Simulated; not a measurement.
## AlNi under a change: biaxial strain −4.18 %, plane normal [111]

The parent structure is AlNi in the CsCl type structure (space group Pm-3m, No. 221; a = 2.894 Å; relaxed with 0.1 eV smearing). Axes: x, y, z lie along the cube axes.

Modification: biaxial strain −4.18 %, plane normal [111] (Cartesian); in-plane vectors clamped, the third vector and the atoms free.

Computed with PBE, no spin-orbit coupling. Γ-centred 20×20×20 mesh, Fermi–Dirac width 0.1 eV.

The volume per atom drops by 0.68 Å³ (12.11 Å³ → 11.43 Å³) and the space group becomes R-3m (No. 166) (base: Pm-3m (No. 221)). The shortest interatomic distance falls by 0.085 Å to 2.421 Å and the energy grows by 51 meV/atom. The pressure goes from zero to 11.4 GPa and the band gap remains zero. The out-of-plane strain is +2.76 % and the ratio −ε⊥/ε∥ is 0.66. The mean in-plane stress (compression positive) comes out as +17.2 GPa.

Cost of the whole job for the changed cell (relaxation, final SCF and bands): about 50 core-seconds (a rough figure).

Each relaxation kept the symmetry of its starting cell; stability was not tested. So far from ambient conditions the real material may have changed phase. An earlier spin-polarised relaxation of the unstrained cell lost its starting moments; both cells compared here were run without spin polarisation.
